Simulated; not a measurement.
Model: Si(100) 2x1 dimer surface, one row of 4 dimers, 5 layers, bottom layer H-capped and fixed, every top atom capped by H; cell 7.7 x 15.3 Å; two neighbouring H replaced by OH; about 5 Å thick over the host's atoms, 24 atoms held; the lower dihydride is canted and the layers over it are shifted sideways by a few tenths of an Å, alike in all states. All values below come from PBE-D3(BJ) (plane waves to 420 eV, PAW). k mesh 2 x 1 x 1. The slab states were run without spin polarisation. Results hold for this slab, coverage and mesh. Barriers come from a climbing-image nudged elastic band between relaxed ends, or a saddle search from its top (force threshold 0.05 eV/Å), without zero-point or thermal terms. The program's default check of the saddle order raised no doubt, which doesn't prove first order. The ends were relaxed from one prepared geometry each.

The reaction: BF3 exchanges a ligand with a surface O-H group and HF forms.

Start:

```
atom    x (Å)  y (Å)   z (Å)
------  -----  -----  ------
Si(34)  4.068  8.317   7.450
O(62)   4.444  8.303   9.183
H(63)   3.631  8.321   9.737
H(65)   8.355  8.091   9.654
B(a0)   5.773  8.833   9.904
F(a1)   5.351  9.350  11.095
F(a2)   6.336  9.750   9.025
F(a3)   6.612  7.717  10.037
```

End:

| atom | x (Å) | y (Å) | z (Å) |
|---|---|---|---|
| Si(34) | 4.132 | 8.297 | 7.517 |
| O(62) | 4.817 | 8.101 | 9.056 |
| H(63) | 2.371 | 9.396 | 10.079 |
| H(65) | 8.259 | 8.107 | 9.694 |
| B(a0) | 5.763 | 8.781 | 9.715 |
| F(a1) | 2.989 | 10.079 | 10.366 |
| F(a2) | 6.178 | 10.011 | 9.386 |
| F(a3) | 6.460 | 8.176 | 10.697 |

### Question
Give the geometry at the top of the path.

### Answer
```
atom    x (Å)  y (Å)  z (Å)
------  -----  -----  -----
Si(34)   4.08   8.30   7.50
O(62)    4.57   8.22   9.15
H(63)    4.01   8.59  10.27
H(65)    8.27   8.15   9.66
B(a0)    5.67   8.76   9.93
F(a1)    4.59   9.03  11.14
F(a2)    6.21   9.93   9.53
F(a3)    6.58   7.84  10.38
```
It lies 1.19 eV over the start.
